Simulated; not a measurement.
Cell and atoms of liquid or glassy (it is in mid-quench) Si60O30: The frame is taken from the quench, at a set temperature of 1440 K (mean kinetic temperature of the ramp that ends there 1890 K), run with the CHGNet potential and a short-range wall. O atoms were pushed apart under 1.9 Å during the dynamics, to hinder bonds among them. The volume is set by the preparation, not predicted. It is a model cell: composition and starting density were chosen by hand, and all elements were melted together. Formal charges leave 180 electrons over. Levels lie close to the Fermi energy in this frame, and no moments were tried. The stretch lasted under a few ps.

```xyz
90
Lattice="11.7752 0.0000 0.0000 0.0000 11.7752 0.0000 0.0000 0.0000 11.7752" Properties=species:S:1:pos:R:3 pbc="T T T"
Si    11.7230     6.6928     5.3246
Si    11.6666     3.5915     3.1471
Si    10.0508     7.8986     4.2805
Si    10.1135     1.7525     3.5397
Si    10.8647     1.2127     1.2926
Si     9.5502     5.9152     6.4677
Si     2.1312     2.3257     2.9770
Si     3.6493     8.9072     8.3899
Si     0.1336     4.0502     9.6943
Si     1.5507     0.6736     4.3486
Si     2.6716     1.2014     0.9402
Si     3.5689     9.8393     0.2808
Si     7.2203     2.0399     1.1835
Si     4.8956     5.2922     6.0834
Si     6.0691     0.2619     8.8366
Si    11.2402     0.3579     5.1754
Si     0.3097     7.0574     0.6760
Si     2.4133    10.3991     7.3143
Si     5.6873     4.9933    10.1322
Si     8.7377     3.1771     8.9805
Si     6.7639     9.3876     6.3688
Si     6.4536     2.5577     7.2811
Si     5.7423     2.0790     4.1157
Si     8.2907     0.7236     9.3092
Si    10.6212     5.5013     3.4034
Si     9.2795     9.3995     7.0542
Si     9.0877     4.1637    11.1871
Si     5.2954     1.9891    11.6343
Si    11.2030     3.3962     0.0298
Si     8.9711     9.9860     1.7733
Si    11.7051    10.8507     0.8616
Si     2.6380     1.0969     6.3832
Si     8.5646    10.8299    11.1070
Si     5.2384     9.9612     9.7470
Si     3.5310     2.6235     4.7828
Si     9.1260     8.5700     9.4192
Si     9.1185     1.5594    11.7120
Si    11.2646    10.0697     8.3380
Si     9.2874    11.5931     7.2625
Si     9.0162     1.6736     5.6483
Si     7.4913    11.4617     1.3157
Si     7.4238     0.1956     4.8048
Si    10.0369    11.0368     3.6364
Si     8.4399     7.0944     2.4976
Si     9.1092     6.2143    11.5967
Si    11.1524     3.6497     7.0661
Si     7.5255    10.0312     9.4360
Si     1.7544     5.6086     2.6536
Si     3.6100     8.3807     3.3617
Si     7.5383     6.8970     8.6640
Si    11.3438     8.2206     6.7894
Si     1.2998     9.7752     5.4277
Si     0.4538     1.2375     9.4290
Si     3.0145     5.0191     8.1516
Si     0.0394     6.3499     7.8241
Si     0.8114    10.9525    10.6416
Si     6.2225     6.7299     4.6064
Si     0.6982     0.2060     7.5565
Si     2.3556     2.4936     8.3064
Si     1.7286     6.5384     9.5905
O      8.4076    10.9697     4.0268
O      4.1845     4.6303     9.3360
O      1.9487     1.7903     9.8465
O      4.9930     0.9235    10.2934
O      1.1937     5.8048     1.2624
O      5.5442     1.3500     7.6015
O      9.9483     4.3386     6.3153
O      3.2656     5.0971     6.5572
O      5.6194     3.5583    11.1408
O      6.8117     6.2565     9.9835
O      9.8689     7.3647    10.5268
O      5.1554     5.5431     4.4714
O      5.7518     3.8051     6.6642
O      7.0602     3.6639     8.5208
O      3.6441     9.3614     1.8290
O      1.2180     7.0851    10.9991
O      2.7072     6.8473     2.9853
O      6.4448     8.3374     5.0286
O      7.5270     6.2732     3.7235
O      4.9702     9.3455    11.1807
O      3.0459     7.4514     8.8098
O      2.7174    11.3504     0.1098
O      4.2727     1.3994     0.8967
O     10.4733     9.4287     3.6825
O      2.7313     9.3300     4.4252
O     10.5090     6.4721     0.7860
O      5.7764     0.4357     4.1891
O      6.7914    11.1428     6.2678
O      8.0716     8.6394     2.6298
O      6.7506     2.3805     2.8847
```

Method: PBE, scalar-relativistic without spin-orbit coupling (plane waves to 420 eV, PAW). Sampling: the zone centre alone; Fermi-Dirac width 0.1 eV; no spin polarisation. One k-point is coarse where levels lie close to the Fermi energy, as here: forces can move by some tenths of an eV/Å on a denser mesh.

Problem. What static pressure (without the ions' kinetic part) does the frame have on this sampling and cutoff?

Solution. 2.47 GPa

Problem. Give the forces on the atoms.

Solution. 
```csv
atom,Fx,Fy,Fz
Si1,1.16,-2.41,-2.17
Si2,1.31,-2.05,-0.55
Si3,0.01,0.71,0.22
Si4,0.41,1.41,-0.61
Si5,1.07,0.38,0.43
Si6,-0.15,2.11,0.34
Si7,-0.53,1.22,-0.75
Si8,1.47,0.91,-0.02
Si9,-0.45,-0.08,-0.79
Si10,0.20,-0.85,0.23
Si11,-1.98,-1.17,-0.67
Si12,-0.77,-0.27,0.46
Si13,-0.61,-0.81,1.63
Si14,1.82,-1.06,1.97
Si15,-2.73,1.74,1.40
Si16,0.28,0.06,1.75
Si17,-0.54,1.27,-0.86
Si18,0.12,1.44,-0.06
Si19,-1.51,-3.21,-0.23
Si20,-0.50,0.03,0.51
Si21,0.17,-0.16,0.63
Si22,3.97,2.61,-0.51
Si23,-0.41,-0.36,-0.31
Si24,1.08,0.40,-0.48
Si25,-0.70,1.61,0.43
Si26,-1.13,-2.26,-0.38
Si27,-0.25,-3.92,-1.46
Si28,2.75,-0.64,-3.37
Si29,0.31,-0.74,1.09
Si30,0.76,-2.36,-0.80
Si31,-1.54,-0.83,1.83
Si32,0.94,-0.55,0.43
Si33,2.13,0.72,2.38
Si34,0.44,0.07,-3.49
Si35,-0.19,0.38,0.14
Si36,2.50,-2.28,0.64
Si37,-0.81,-0.38,-0.52
Si38,0.07,0.00,1.49
Si39,0.69,1.46,0.58
Si40,-1.09,0.80,0.92
Si41,-1.86,1.80,-1.00
Si42,-2.56,-0.45,2.50
Si43,0.15,-0.55,-0.63
Si44,0.24,-2.69,0.26
Si45,1.71,4.99,2.00
Si46,2.14,-1.53,1.90
Si47,-2.29,-0.63,-2.16
Si48,1.45,-1.57,4.97
Si49,-0.16,-0.71,-0.80
Si50,0.72,1.20,-2.96
Si51,-0.08,4.18,0.58
Si52,1.21,-0.37,-1.44
Si53,-2.21,0.80,2.85
Si54,-1.66,-1.99,2.71
Si55,0.09,-1.86,0.78
Si56,0.19,-0.58,-2.21
Si57,1.12,2.68,0.68
Si58,-1.10,-0.78,-2.57
Si59,-0.11,0.98,0.20
Si60,-0.39,-0.78,-2.62
O61,-0.76,-1.14,0.13
O62,2.17,1.36,-0.27
O63,2.78,1.20,-0.44
O64,1.98,0.84,-0.09
O65,-1.27,-0.23,-4.00
O66,-1.87,-2.70,1.81
O67,-2.52,-0.10,-1.42
O68,1.59,0.58,-1.09
O69,-0.20,2.00,-0.60
O70,-1.59,-1.48,1.62
O71,-2.09,1.08,-1.53
O72,-1.75,-1.86,-1.38
O73,-3.50,3.64,-3.23
O74,1.53,-0.93,1.34
O75,-0.13,-0.48,0.14
O76,-0.28,0.82,0.45
O77,1.11,2.23,0.78
O78,0.05,0.39,0.59
O79,-0.81,0.48,-0.66
O80,-1.57,0.22,3.79
O81,-1.00,-0.70,1.25
O82,0.43,-0.12,0.64
O83,-0.43,0.69,1.58
O84,0.55,-1.32,0.46
O85,-1.38,-0.49,0.13
O86,1.39,-0.64,0.35
O87,2.07,-0.50,0.37
O88,0.25,-1.88,-1.89
O89,0.19,2.68,-1.51
O90,0.70,1.26,-1.79
```
(forces in eV/Å)
